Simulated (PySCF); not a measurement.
PySCF 2.14.0, MP2 (frozen core)/cc-pvdz: Ga(Me)3(AsH3) ([AsH3].[CH3][Ga]([CH3])[CH3]), 17 atoms. The geometry is a generated start, not checked to be a minimum at this level.

| Quantity | Value |
|---|---|
| task | mp2 |
| basis | cc-pvdz |
| two-electron scheme | exact four-centre integrals |
| frozen core | true |
| mf.init_guess | minao (default) |
| mf.DIIS | CDIIS (default) |
| mf.diis_space | 8 (default) |
| mf.conv_tol | 1e-09 (default) |
| basis functions (reference run) | 156 |

On 4 threads, 1 BLAS thread. Build: conda-forge: OpenMP (GNU), OpenBLAS with its own threads, libcint, Libxc. Single runs; times are not shown.

Values of mol.max_memory tried: 8000 MB, 4000 MB, 2000 MB, 1000 MB, 500 MB, 300 MB, 200 MB.

Task: What happens as the memory setting falls?

Result: It runs down to 200 MB, the lowest tried, with the same result. At 8000 MB: SCF integrals in memory, transformation in memory. From 500 MB down: direct SCF, transformation through a file.

```csv
mol.max_memory,path,peak memory
8000 MB,"SCF integrals in memory, transformation in memory",0.85 GiB
4000 MB,"SCF integrals in memory, transformation in memory",0.86 GiB
2000 MB,"SCF integrals in memory, transformation in memory",0.86 GiB
1000 MB,"SCF integrals in memory, transformation in memory",0.86 GiB
500 MB,"direct SCF, transformation through a file",0.68 GiB
300 MB,"direct SCF, transformation through a file",0.67 GiB
200 MB,"direct SCF, transformation through a file",0.67 GiB
```

Peak memory is the kernel's count for the largest process, libraries included and scratch files not. The peak passes the setting at 500 MB, 300 MB, 200 MB: it is no hard cap. MP2's transformation through a file may take 2000 MB even at lower settings.
